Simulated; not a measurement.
MgO in the rock salt type, held in plane at the (001) lattices named and relaxed along the normal at PBE; compressive side. Left out are strains over 5 %, unequal in-plane strains and gaps under 0.1 eV.

Values marked by level come from PBE (plane waves to 420 eV, PAW); HSE06 (plane waves to 420 eV, PAW). Geometries and values that name no level are of the first. Scalar-relativistic, without spin–orbit coupling; PBE gaps are too small against experiment. HSE06 ran on meshes of its own (7×7×5); its edges and gaps are taken over the mesh and over extra points off it, mostly where PBE has its edges.

```tsv
in-plane lattice of	in-plane strain (%)	HSE06 gap (eV)
AlN	-4.300	6.60
VN	-3.270	6.50
MgO -3 %	-3.000	6.48
MgO -2 %	-2.000	withheld
ZnO -3 %	-1.260	6.30
MgO -1 %	-1.000	6.28
ZnO -2 %	-0.2400	6.20
```

Problem. Fit y = a + b x to the rows shown by least squares, with x the second column and y the third, and predict the withheld row.

Solution. The fit gives a = 6.178 and b = -0.0987, with a root-mean-square miss of 0.003 on the rows shown. At x = -2.000 it predicts 6.38; the run gives 6.38, a miss of 0.00.
